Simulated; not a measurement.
Here is the system:

```
CELL_PARAMETERS angstrom
      4.66071     0.00000     0.00000
      0.00000     4.71731     0.00000
      0.00000     0.00000     3.12851
ATOMIC_POSITIONS crystal
  Zn 0.00000 0.00000 0.00000
  Zn 0.50000 0.50000 0.50000
  F  0.30074 0.30616 0.00000
  F  0.80074 0.19384 0.50000
  F  0.19926 0.80616 0.50000
  F  0.69926 0.69384 0.00000
```

No spin polarisation.

Level of theory: PBEsol, PAW, 420 eV (scalar-relativistic without spin-orbit coupling). k-mesh 7×7×11 (Γ-centred); smearing 0.05 eV (Fermi–Dirac).

What electron mass does the calculation give?

0.40 mₑ along z, 0.44 mₑ across (at Γ).

Estimate the stress (xx, yy, zz, yz, xz, xy; compression positive).

(1.53, 1.21, 1.14, 0.00, 0.00, 0.00) GPa.

The levels and masses belong to the bands next to the band gap. The cells carry an imposed strain or load. Effective masses come from finite differences of ±0.01 Å⁻¹. Stability against distortions was not tested. The cell was made from ZnF2 in the rutile structure (space group P4_2/mnm, No. 136) by this change: uniaxial strain ε_xx = −1.20 %.
